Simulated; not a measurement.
NiO: magnetic orders

Take NiO in the rock salt structure (space group Fm-3m, No. 225; a = 4.200 Å; ferromagnetic) as the base.

Each order is relaxed in cell and atoms; arrows give the starting signs on the magnetic atoms.

Method: PBEsol+U (U_eff on d states: Ni 6.20 eV), PAW, cutoff 420 eV, no spin-orbit coupling.

Notes on the quantities. energy relative to the base: σ→0; for the non-magnetic case to 0.01 eV only, since the k-meshes differ. q is in reciprocal vectors of the primitive cell: (0, 0, 1/2) alternates the spins between (111) planes, (0, 1/2, 1/2) between planes of the {100} type.

```csv
case,volume per atom,band gap,energy relative to the base
base,9.26 Å³,2.04 eV,0.00 eV/atom
non-magnetic,8.59 Å³,___,+0.93 eV/atom
"↑↓ start, q = (0, 1/2, 1/2), 4 atoms",9.27 Å³,2.12 eV,+6 meV/atom
"↑↓ start, q = (0, 0, 1/2), 4 atoms",___,___,-53 meV/atom
```

**Question.** Complete the table.

**Answer.** 
- non-magnetic, band gap: zero
- ↑↓ start, q = (0, 0, 1/2), 4 atoms, volume per atom: 9.13 Å³
- ↑↓ start, q = (0, 0, 1/2), 4 atoms, band gap: 3.03 eV

The order with spins alternating between (111) planes, the lowest here, is that of real NiO at low temperature. Stability against distortions was not tested. The base started in Pm-3m and relaxed to Fm-3m at this level. Where the two band edges lie in opposite spin channels, the gap is a spin-flip gap. Spin-polarised in the final run: base, ↑↓ start, q = (0, 1/2, 1/2), 4 atoms and ↑↓ start, q = (0, 0, 1/2), 4 atoms; the other runs are not. In its common phase, real NiO is an antiferromagnetic insulator at low temperature.
